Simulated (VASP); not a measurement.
# CdF2: energy against volume

CdF2 (fluorite, Fm-3m, 13.111 Å³/atom and stress up to 0.27 GPa in the relaxed cell, cube axes along x, y and z) under an equal strain ε along all three axes. PBEsol in VASP (plane waves, PAW), 600 eV, 10×10×10 Γ-centred mesh, Gaussian smearing 0.05 eV; ions are relaxed, or left where forces stay under 0.02 eV/Å, within the symmetry of each cell.

Here V stands for volume and E for E less E0. The pressures come from the stress tensor without a correction for the finite plane-wave basis (Pulay stress), so they lie somewhat below those from the slope of E; at 13.1114 Å³/atom even the sign differs.

```
volume (Å³/atom)  E less E0 (meV/atom)  pressure (GPa)
----------------  --------------------  --------------
12.3404                          18.38            7.39
12.5302                          10.35            5.23
12.7220                           4.69            3.25
12.9157                           1.25            1.42
13.1114                           0.00           -0.27
13.3091                           0.73           -1.84
13.5087                           3.37           -3.28
13.7103                           7.78           -4.61
13.9139                          13.89           -5.84
14.3272                              ?               ?
```

The 9 complete rows are fitted with the third-order Birch-Murnaghan form, a cubic in V^(-2/3), E against V. With u = V^(-2/3) - 0.180, the rows have u = 0.007261, 0.005365, 0.003497, 0.001658, -0.000154, -0.001940, -0.003698, -0.005430, -0.007138. Least squares gives E = 0.026 + 235.86·u + 310445·u² + 734367·u³. Residuals (row less fit): -0.007, 0.010, 0.011, -0.024, 0.003, -0.001, 0.008, -0.001, -0.003; standard error 0.014 (degrees of freedom: 5). Its minimum lies at u = -0.000380, so V0 = (0.179620)^(-3/2) = 13.14. There d²E/du² = 619200 and d³E/du³ = 4406000, so B0 = (4/9) × 13.14^(-7/3) × 619200 × 0.160218 = 108 GPa (the last factor turns the table's units into GPa), and B0' = 4 + (2/3) × 0.179620 × (4406000)/619200 = 4.9. B0' rests on the cubic coefficient alone and has a standard error of 0.1 from these residuals.

Q: What does the fit predict for E at V = 14.3272, and how far is the calculated value from it?

A: u = -0.010478, so E = 0.026 + 235.86 × (-0.010478) + 310445 × (-0.010478)² + 734367 × (-0.010478)³ = 30.793 meV/atom. The calculation gives 30.72 meV/atom, 0.073 meV/atom below the prediction (0.2 % of the calculated value). The row lies outside the fitted rows, so this is an extrapolation. From the scatter of the fitted rows alone, a prediction at this place has a standard error of 0.055 meV/atom, so the miss is 1.3 times that.

Other structures, which can take over under pressure, weren't tried. The same form fitted to the pressure column gives B0' = 5.0; series where the two differ by over 0.4 aren't shown. Rows are the converged runs of the series near zero and its far end, less any whose ions stayed unrelaxed beside relaxed ones; series whose fitted rows scatter by over a few per cent of the range, as at a crossing or softening among them, aren't shown in this form.
